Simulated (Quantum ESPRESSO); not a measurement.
## A self-consistent single point of Cr₃N₄ (Fd-3m, 14 atoms in the cell) with Quantum ESPRESSO

Method of the run: PBEsol, GBRV 1.5 ultrasoft (PBESOL) pseudopotentials (plane waves; Quantum ESPRESSO).

Input:

```fortran
&CONTROL
   calculation = 'scf',
   outdir = './tmp',
   pseudo_dir = './',
   tprnfor = .true.,
   tstress = .true.,
/
&SYSTEM
   ibrav = 0,
   nat = 14,
   ntyp = 2,
   ecutwfc = 50,
   ecutrho = 400,
   occupations = 'smearing',
   smearing = 'gaussian',
   degauss = 0.019992,
   nspin = 2,
   starting_magnetization(1) = 0.214,
/
&ELECTRONS
   conv_thr = 1.0d-10,
   mixing_beta = 0.3,
/
ATOMIC_SPECIES
Cr    51.9961  cr_pbesol_v1.5.uspp.F.UPF
N     14.0070  n_pbesol_v1.2.uspp.F.UPF
ATOMIC_POSITIONS {bohr}
Cr    0.0000000000    0.0000000000    0.0000000000
Cr    3.8650284968    3.8650284968    3.8650284968
Cr    5.7975427452    9.6625712420    5.7975427452
Cr    9.6625712420    9.6625712420    9.6625712420
Cr    9.6625712420    5.7975427452    5.7975427452
Cr    5.7975427452    5.7975427452    9.6625712420
N     9.7196190626   13.4705519182    9.7196190626
N     5.8545905658    5.8545905658    5.8545905658
N    13.4705519182    9.7196190626    9.7196190626
N     9.6055234214    9.6055234214    5.8545905658
N     9.7196190626    9.7196190626   13.4705519182
N     5.8545905658    9.6055234214    9.6055234214
N    13.4705519182   13.4705519182   13.4705519182
N     9.6055234214    5.8545905658    9.6055234214
K_POINTS {automatic}
5 5 5  0 0 0
CELL_PARAMETERS {angstrom}
   0.0000000000     4.0905700000     4.0905700000
   4.0905700000     0.0000000000     4.0905700000
   4.0905700000     4.0905700000     0.0000000000
```

Output, abridged:

```
     Message from routine setup:
     using ibrav=0 with symmetry is DISCOURAGED, use correct ibrav instead
     G-vector sticks info
     --------------------
     sticks:   dense  smooth     PW     G-vecs:    dense   smooth      PW
     Sum        3295    1651    475               124893    44039    6735

     bravais-lattice index     =            0
     lattice parameter (alat)  =      10.9320  a.u.
     unit-cell volume          =     923.8003 (a.u.)^3
     number of atoms/cell      =           14
     number of atomic types    =            2
     number of electrons       =       124.00
     number of Kohn-Sham states=           74
     kinetic-energy cutoff     =      50.0000  Ry
     charge density cutoff     =     400.0000  Ry
     scf convergence threshold =      1.0E-10
     mixing beta               =       0.3000
     number of iterations used =            8  plain     mixing
     Exchange-correlation= SLA  PW   PSX  PSC
                           (   1   4  10   8   0   0   0)

     crystal axes: (cart. coord. in units of alat)
               a(1) = (   0.000000   0.707107   0.707107 )
               a(2) = (   0.707107   0.000000   0.707107 )
               a(3) = (   0.707107   0.707107   0.000000 )

     reciprocal axes: (cart. coord. in units 2 pi/alat)
               b(1) = ( -0.707107  0.707107  0.707107 )
               b(2) = (  0.707107 -0.707107  0.707107 )
               b(3) = (  0.707107  0.707107 -0.707107 )

     ./cr_pbesol_v1.5.uspp.F.UPF
     Pseudo is Ultrasoft + core correction, Zval = 14.0
     Using radial grid of  857 points,  6 beta functions with:
     Q(r) pseudized with  8 coefficients,  rinner =    0.950   0.950   0.950
                                                       0.950   0.950

     ./n_pbesol_v1.2.uspp.F.UPF
     Pseudo is Ultrasoft + core correction, Zval =  5.0
     Using radial grid of  729 points,  4 beta functions with:
   [... lines left out ...]
        14        N      tau(  14) = (   0.8786650   0.5355485   0.8786650  )

     number of k points=    10  Gaussian smearing, width (Ry)=  0.0200
                       cart. coord. in units 2pi/alat
        k(    1) = (   0.0000000   0.0000000   0.0000000), wk =   0.0080000
        k(    2) = (   0.1414214   0.1414214  -0.1414214), wk =   0.0640000
        k(    3) = (   0.2828427   0.2828427  -0.2828427), wk =   0.0640000
        k(    4) = (   0.2828427   0.0000000   0.0000000), wk =   0.0480000
        k(    5) = (   0.4242641   0.1414214  -0.1414214), wk =   0.1920000
        k(    6) = (  -0.1414214  -0.4242641   0.4242641), wk =   0.1920000
        k(    7) = (   0.0000000  -0.2828427   0.2828427), wk =   0.0960000
        k(    8) = (   0.5656854   0.0000000   0.0000000), wk =   0.0480000
        k(    9) = (   0.0000000  -0.5656854   0.5656854), wk =   0.0960000
        k(   10) = (  -0.1414214  -0.4242641   0.7071068), wk =   0.1920000

     Dense  grid:   124893 G-vectors     FFT dimensions: (  72,  72,  72)

     Smooth grid:    44039 G-vectors     FFT dimensions: (  60,  60,  60)

     Initial potential from superposition of free atoms

     starting charge     117.9998, renormalised to     124.0000

     negative rho (up, down):  2.675E-03 1.723E-03
     Self-consistent Calculation

     iteration #  1     ecut=    50.00 Ry     beta= 0.30
     Davidson diagonalization with overlap
     ethr =  1.00E-02,  avg # of iterations =  3.4

     negative rho (up, down):  2.690E-03 2.792E-03

     total energy              =   -1209.43267438 Ry
     estimated scf accuracy    <      16.21608047 Ry

     total magnetization       =     8.49 Bohr mag/cell
     absolute magnetization    =     9.19 Bohr mag/cell

     iteration #  2     ecut=    50.00 Ry     beta= 0.30
     Davidson diagonalization with overlap
     ethr =  1.00E-02,  avg # of iterations =  4.2

     negative rho (up, down):  1.944E-03 2.850E-03

     total energy              =   -1211.71327077 Ry
     estimated scf accuracy    <       9.22536061 Ry

     total magnetization       =    10.26 Bohr mag/cell
     absolute magnetization    =    12.21 Bohr mag/cell

     iteration #  3     ecut=    50.00 Ry     beta= 0.30
     Davidson diagonalization with overlap
     ethr =  7.44E-03,  avg # of iterations =  2.9

   [... lines left out ...]

     iteration # 25     ecut=    50.00 Ry     beta= 0.30
     Davidson diagonalization with overlap
     ethr =  2.06E-13,  avg # of iterations =  3.9

     negative rho (up, down):  1.894E-04 1.552E-02

     Magnetic moment per site  (integrated on atomic sphere of radius R)
     atom   1 (R=0.130)  charge= 10.4366  magn=  1.1910
     atom   2 (R=0.130)  charge= 10.4366  magn=  1.1910
     atom   3 (R=0.130)  charge= 10.4159  magn=  1.7097
     atom   4 (R=0.130)  charge= 10.4159  magn=  1.7097
     atom   5 (R=0.130)  charge= 10.4159  magn=  1.7097
     atom   6 (R=0.130)  charge= 10.4159  magn=  1.7097
     atom   7 (R=0.130)  charge=  3.8295  magn= -0.1145
     atom   8 (R=0.130)  charge=  3.8295  magn= -0.1145
     atom   9 (R=0.130)  charge=  3.8295  magn= -0.1145
     atom  10 (R=0.130)  charge=  3.8295  magn= -0.1145
     atom  11 (R=0.130)  charge=  3.8295  magn= -0.1145
     atom  12 (R=0.130)  charge=  3.8295  magn= -0.1145
     atom  13 (R=0.130)  charge=  3.8295  magn= -0.1145
     atom  14 (R=0.130)  charge=  3.8295  magn= -0.1145
     End of self-consistent calculation

 ------ SPIN UP ------------

          k = 0.0000 0.0000 0.0000 (  5577 PWs)   bands (ev):

   -59.7955 -59.7787 -59.7783 -59.7663 -59.7663 -59.7663 -31.4856 -31.3155
   -31.3155 -31.3155 -31.2630 -31.2630 -31.2630 -31.2563 -31.2563 -31.2563
   -31.2080 -31.2080 -31.1617 -31.1617 -31.1617 -31.1293 -31.1293 -31.1293
    -3.1294  -0.8292  -0.8292  -0.8292  -0.6474  -0.6474  -0.6474  -0.6157
     5.5769   6.4201   6.4201   6.4201   7.2499   7.2499   7.6883   8.0711
     8.0711   8.0711   8.4983   8.4983   9.3300   9.3300   9.3300   9.4180
     9.4180   9.4180  10.6495  10.6495  11.4408  11.4408  11.4408  11.8891
    11.8891  11.8891  11.9766  11.9766  11.9766  12.1266  12.3173  12.3173
    12.9078  12.9078  12.9078  13.2055  13.2055  13.2644  13.2644  13.2644
    13.9010  13.9010

          k = 0.1414 0.1414-0.1414 (  5531 PWs)   bands (ev):

   -59.7934 -59.7788 -59.7784 -59.7682 -59.7663 -59.7663 -31.4708 -31.3160
   -31.3100 -31.3100 -31.2641 -31.2641 -31.2623 -31.2577 -31.2565 -31.2565
   -31.2034 -31.2034 -31.1759 -31.1637 -31.1637 -31.1361 -31.1361 -31.1293
    -2.9522  -1.0290  -0.8526  -0.8526  -0.7968  -0.6288  -0.6288  -0.5917
     5.8211   6.5689   6.5689   6.6795   7.3271   7.3271   7.5700   8.1012
     8.1012   8.2223   8.3873   8.3873   9.2251   9.2251   9.2374   9.4034
     9.5192   9.5192  10.1979  10.1979  11.0274  11.3233  11.3233  11.6344
    11.7016  11.7016  11.8381  12.1350  12.1350  12.4368  12.6248  12.6248
    12.7832  12.7832  12.9078  13.2612  13.2916  13.2916  13.4841  13.4841
    14.0859  14.0859

   [... 8 blocks of this kind left out ...]

 ------ SPIN DOWN ----------

          k = 0.0000 0.0000 0.0000 (  5577 PWs)   bands (ev):

   -58.1397 -58.1382 -57.4424 -57.4114 -57.4114 -57.4114 -29.6651 -29.6651
   -29.6651 -29.6595 -29.6595 -29.6595 -29.2069 -29.0150 -29.0150 -29.0150
   -28.9088 -28.9088 -28.8588 -28.8588 -28.8588 -28.8216 -28.8216 -28.8216
    -3.1285  -0.8886  -0.8886  -0.8886  -0.7394  -0.7394  -0.7394  -0.7012
     6.0603   6.7537   6.7537   6.7537   7.5038   7.5038   7.8343   8.5942
   [... lines left out ...]
     the Fermi energy is    13.2424 ev
!    total energy              =   -1213.47607043 Ry
     total magnetization       =    10.89 Bohr mag/cell
     absolute magnetization    =    12.94 Bohr mag/cell
   [... lines left out ...]
     atom    3 type  1   force =    -0.00000000    0.00000000    0.00000000
     atom    4 type  1   force =     0.00000000    0.00000000   -0.00000000
     atom    5 type  1   force =    -0.00000000    0.00000000    0.00000000
     atom    6 type  1   force =     0.00000000   -0.00000000    0.00000000
     atom    7 type  2   force =     0.00173571   -0.00173571    0.00173571
     atom    8 type  2   force =     0.00173571    0.00173571    0.00173571
     atom    9 type  2   force =    -0.00173571    0.00173571    0.00173571
     atom   10 type  2   force =    -0.00173571   -0.00173571    0.00173571
     atom   11 type  2   force =     0.00173571    0.00173571   -0.00173571
     atom   12 type  2   force =     0.00173571   -0.00173571   -0.00173571
     atom   13 type  2   force =    -0.00173571   -0.00173571   -0.00173571
     atom   14 type  2   force =    -0.00173571    0.00173571   -0.00173571

     Total force =     0.008503     Total SCF correction =     0.000007

     negative rho (up, down):  1.894E-04 1.552E-02
          total   stress  (Ry/bohr**3)                   (kbar)     P=     -102.36
  -0.00069585   0.00000000   0.00000000         -102.36        0.00        0.00
   0.00000000  -0.00069585   0.00000000            0.00     -102.36        0.00
   0.00000000   0.00000000  -0.00069585            0.00        0.00     -102.36

   JOB DONE.
```

The run converged in 25 iterations.

The starting cell comes from a database of computed structures (which also holds hypothetical and non-ambient phases and stackings), without a prior relaxation at this level. The magnetic order is the one reached from the typed start; others were not searched systematically. With a pressure of about -10 GPa the cell is away from its equilibrium volume at this level.

Cost on one core of a shared machine: roughly 8 min.
